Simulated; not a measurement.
Output of a run (abridged):

```
WARN dft: RAYON_NUM_THREADS=1 ignored (pool sized by the plan → 1); use --threads N
Pseudopotentials: kind: paw
Pseudopotential: Sr, paw, valence charge 10
Pseudopotential: V, paw, valence charge 13
Pseudopotential: O, paw, valence charge 6
Crystal: 15 atoms, lattice volume = 507.612 Å³
Basis set: ecut = 420 eV, 9935 PW (Γ), exchange–correlation on 54×80×320 points (8 copies of the dense FFT grid, shifted against one another)
Bands: 80, of which v1, the nominal top of the filled ones, is band 62 counted from 1 (61 counted from 0)
Symmetry: 4 space group operations
k-points: 12 of 24
Initial density: superposition of atomic densities (neutral atoms: chi_scale 0, normalization atom)
Starting moments: Σ|m| = 6 μB on 3 of 15 sites
Initial wavefunctions: pseudopotential atomic-orbital guess
Eigensolver: davidson
Functional: x = pbe(κ = 0.804, μ = 0.2195149727645171), c = pbe(β = 0.06672455060314922)
SCF iter   1: F=—  HF=-24509.980931 eV  |F-HF|=—  |Δ(HF+E_count)|=         —  Δρ=6.86e-2 (↑6.86e-2 ↓5.12e-2)  dr2=1.15e2  dr2_m=2.31e0  M=2.983 μB ∫|m|=3.216 μB  β_m=0.60  ethr=3.10e-3  p=-0.000 e·Å  D=-2.90e-6 V/Å  ΔV_dip=0.00 eV  dr2_dipole=2.72e1 [...]
Mixer restart at iter 1: flushing history
all-band conjugate gradients solve this SCF's bands
efield: sawtooth ramp at fractional position 0.9500 (placed from the atoms, in the widest stretch of the axis that holds none …
preconditioner: auto → LDOS
spin=Collinear: LDOS preconditioning applied to the charge; magnetization (m = ρ↑ − ρ↓) channel mixes plain (no charge-response kernel on spin).
   [... lines left out ...]
SCF iter  19: F=—  HF=-24487.608813 eV  |F-HF|=—  |Δ(HF+E_count)|=   7.12e-7  Δρ=9.33e-6 (↑6.77e-6 ↓9.33e-6)  dr2=1.41e-6  dr2_m=1.30e-7  M=4.297 μB ∫|m|=5.082 μB  β_m=0.77  ethr=7.26e-9  p=0.601 e·Å  D=2.14e-1 V/Å  ΔV_dip=-4.90 eV  [...]
SCF iter  20: F=—  HF=-24487.608813 eV  |F-HF|=—  |Δ(HF+E_count)|=   1.03e-7  Δρ=4.27e-6 (↑2.75e-6 ↓4.27e-6)  dr2=2.71e-7  dr2_m=4.23e-8  M=4.297 μB ∫|m|=5.082 μB  β_m=0.88  ethr=1.14e-9  p=0.601 e·Å  D=2.14e-1 V/Å  ΔV_dip=-4.90 eV  [...]
SCF iter  21: F=—  HF=-24487.608813 eV  |F-HF|=—  |Δ(HF+E_count)|=   4.67e-8  Δρ=2.47e-6 (↑1.60e-6 ↓2.47e-6)  dr2=8.75e-8  dr2_m=3.98e-9  M=4.297 μB ∫|m|=5.082 μB  β_m=0.75  ethr=2.21e-10  p=0.601 e·Å  D=2.14e-1 V/Å  ΔV_dip=-4.90 eV  [...]
SCF iter  22: F=-24487.608813 eV  HF=-24487.608813 eV  |F-HF|=1.19e-8  |Δ(HF+E_count)|=   1.04e-9  Δρ=7.41e-7 (↑6.26e-7 ↓7.41e-7)  dr2=1.65e-8  dr2_m=7.78e-10  M=4.297 μB ∫|m|=5.082 μB  ethr=7.11e-11  p=0.601 e·Å  D=2.14e-1 V/Å  ΔV_dip=-4.90 eV  [...]
SCF 1 converged in 22 iterations: F = -24487.608813 eV  dr2 = 1.65e-8
Crystal: 15 atoms, lattice volume = 507.612 Å³
SCF iter   1: F=—  HF=-24510.286121 eV  |F-HF|=—  |Δ(HF+E_count)|=         —  Δρ=6.70e-2 (↑6.70e-2 ↓5.87e-2)  dr2=1.13e2  dr2_m=3.77e0  M=0.701 μB ∫|m|=2.291 μB  β_m=0.46  ethr=3.10e-3  p=-0.000 e·Å  D=-2.90e-6 V/Å  ΔV_dip=0.00 eV  dr2_dipole=2.62e1 [...]
Mixer restart at iter 1: flushing history
efield: sawtooth ramp at fractional position 0.9500 (kept from the solve that this one continues, or follows in the run), width 0.1000 …
preconditioner: auto → LDOS
spin=Collinear: LDOS preconditioning applied to the charge; magnetization (m = ρ↑ − ρ↓) channel mixes plain (no charge-response kernel on spin).
SCF iter   2: F=—  HF=-24492.840217 eV  |F-HF|=—  |Δ(HF+E_count)|=    1.74e1  Δρ=3.39e-2 (↑3.39e-2 ↓3.07e-2)  dr2=3.63e1  dr2_m=1.33e0  M=0.972 μB ∫|m|=2.424 μB  β_m=0.44  ethr=3.10e-3  p=0.508 e·Å  D=1.81e-1 V/Å  ΔV_dip=-4.14 eV  dr2_dipole=1.08e1  [...]
density mixer auto → msr1: a metal under ldos (density of states about μ 0.86 of a free-electron gas's, 90 screened modes)
SCF iter   3: F=—  HF=-24494.161863 eV  |F-HF|=—  |Δ(HF+E_count)|=    1.32e0  Δρ=4.85e-2 (↑4.69e-2 ↓4.85e-2)  dr2=3.77e2  dr2_m=1.75e-1  M=1.335 μB ∫|m|=3.171 μB  β_m=0.35  ethr=3.10e-3  p=1.201 e·Å  D=4.28e-1 V/Å  ΔV_dip=-9.80 eV  dr2_dipole=2.39e2 [...]
WARN: iter 3: the vacuum level on the + side of the slab (outward normal along +`efield.axis`) lies 0.30 eV below the Fermi level, so electrons leave the slab …
   [... lines left out ...]
WARN: the input gives starting moments of one sign, and an SCF from ferrimagnetic starting moments (0.00, 0.00, 0.00, 2.00, -2.00, 2.00, 0.00, 0.00, 0.00, …
Crystal: 15 atoms, lattice volume = 507.612 Å³
preconditioner: auto → LDOS
spin=Collinear: LDOS preconditioning applied to the charge; magnetization (m = ρ↑ − ρ↓) channel mixes plain (no charge-response kernel on spin).
Absolute magnetization: 4.6128 μB (∫|ρ↑−ρ↓|, with the PAW one-centre terms)
Free energy (F): -24487.614986 eV
Fermi energy:    0.364451 eV
Levels:          The Fermi level and band energies are counted from a zero that moves with the ramp; work functions are not
   [... lines left out ...]
  atom  11  O      0.00000000    -0.79864543     1.44909523
  atom  12  O      0.00000000    -0.00000000     0.48372748
  atom  13  O      0.00000000    -0.42637313     1.11260922
  atom  14  O     -0.00000000     0.42637313     1.11260922
  atom  15  O      0.00000000    -0.00000000     1.40649867
  max |Σ_I F_I| component: 1.51e-5 eV/Å
--- Band table (eV; the first three rows and the last of 24) ---
  k-point 0 ↑: bands = ["-65.3201", "-65.2715", "-64.7812", "-39.2156", "-39.1990", "-39.1959", "-39.1394", "-39.1110", "-38.9228", "-38.6159", "-38.5225", "-38.5050", "-35.4508", "-33.9750", "-33.0809", "-18.9358", "-18.4591", "-18.2971", [...]
  k-point 1 ↑: bands = ["-65.3201", "-65.2715", "-64.7812", "-39.2149", "-39.2006", "-39.1959", "-39.1385", "-39.1113", "-38.9228", "-38.6159", "-38.5225", "-38.5051", "-35.4503", "-33.9744", "-33.0804", "-18.9683", "-18.7580", "-18.0348", [...]
  k-point 2 ↑: bands = ["-65.3201", "-65.2715", "-64.7812", "-39.2141", "-39.2023", "-39.1959", "-39.1376", "-39.1117", "-38.9228", "-38.6159", "-38.5225", "-38.5053", "-35.4497", "-33.9738", "-33.0799", "-18.9939", "-18.9178", "-18.0099", [...]
  k-point 11 ↓: bands = ["-65.6458", "-65.0743", "-63.4648", "-39.5008", "-39.4370", "-39.4143", "-38.8720", "-38.8306", "-38.8219", "-37.6740", "-37.3194", "-37.0868", "-35.3879", "-33.9574", "-33.0631", "-18.5630", "-18.4018", "-18.3338", [...]
```

The structure:

```xyz
15
Lattice="3.9594 0.0000 0.0000 0.0000 5.5994 0.0000 0.0000 0.0000 22.8959" Properties=species:S:1:pos:R:3 pbc="T T T"
Sr     0.0000     4.3818     9.3792
Sr     0.0000     1.5821    12.1375
Sr     0.0000     4.3818    14.8959
V      1.9797     1.5821     9.3792
V      1.9797     4.3818    12.1375
V      1.9797     1.5821    14.8959
O      1.9797     0.1822     8.0000
O      1.9797     2.9819     8.0000
O      0.0000     1.5821     9.3792
O      1.9797     2.9819    10.7583
O      1.9797     0.1822    10.7583
O      0.0000     4.3818    12.1375
O      1.9797     0.1822    13.5167
O      1.9797     2.9819    13.5167
O      0.0000     1.5821    14.8959
```
Moments meant for the start (each program seeds them in its own way; μB, in the order of the atoms Sr Sr Sr V V V O O O O O O O O O): 0.0 0.0 0.0 2.0 2.0 2.0 0.0 0.0 0.0 0.0 0.0 0.0 0.0 0.0 0.0.

Task: What input produced this log?

Result: Other spellings and defaults could give the same log, and not every line can be read from it. The input that was run (DFT, PBE, plane waves, PAW files):

Input:
```yaml
crystal:
  lattice:
    - [3.95940300, 0.00000000, 0.00000000]
    - [0.00000000, 5.59944200, 0.00000000]
    - [0.00000000, 0.00000000, 22.89590000]
  atoms:
    - { symbol: Sr, position: [0.00000000, 0.78254200, 0.40964500] }
    - { symbol: Sr, position: [0.00000000, 0.28254200, 0.53011700] }
    - { symbol: Sr, position: [0.00000000, 0.78254200, 0.65059200] }
    - { symbol: V, position: [0.50000000, 0.28254200, 0.40964500], spin: 2.0 }
    - { symbol: V, position: [0.50000000, 0.78254200, 0.53011700], spin: 2.0 }
    - { symbol: V, position: [0.50000000, 0.28254200, 0.65059200], spin: 2.0 }
    - { symbol: O, position: [0.50000000, 0.03254200, 0.34940800] }
    - { symbol: O, position: [0.50000000, 0.53254200, 0.34940800] }
    - { symbol: O, position: [0.00000000, 0.28254200, 0.40964500] }
    - { symbol: O, position: [0.50000000, 0.53254200, 0.46987900] }
    - { symbol: O, position: [0.50000000, 0.03254200, 0.46987900] }
    - { symbol: O, position: [0.00000000, 0.78254200, 0.53011700] }
    - { symbol: O, position: [0.50000000, 0.03254200, 0.59035500] }
    - { symbol: O, position: [0.50000000, 0.53254200, 0.59035500] }
    - { symbol: O, position: [0.00000000, 0.28254200, 0.65059200] }
basis:
  ecutwfc: 420.0
kpoints:
  mp_grid:
    grid: [6, 4, 1]
hamiltonian:
  xc: pbe
  pseudopotentials:
    paw: { folder: ./paw }
    kind: paw
magnetization:
  spin_polarized: true
efield:
  axis: 3
  dipole_correction: true
scf:
  occupations:
    method: gaussian
    width: 0.1
output:
  forces: true
  eigenvalues: true
```

The starting cell comes from a database of computed structures (which also holds hypothetical and non-ambient phases and stackings), without a prior relaxation at this level. The slab is cut from that crystal, and its faces are unrelaxed. Its lattice was rescaled in the plane by a random factor within 2.5 % of one. The typed starting moments, all of one sign, led to a state at -24487.609 eV. The program then ran a second SCF from ferrimagnetic starting moments, which ended lower, at -24487.615 eV, and the final results are those of that state. Other magnetic orders were not searched systematically. Forces in this geometry exceed 1 eV/Å.

The program is a quantum-chemistry and plane-wave code.
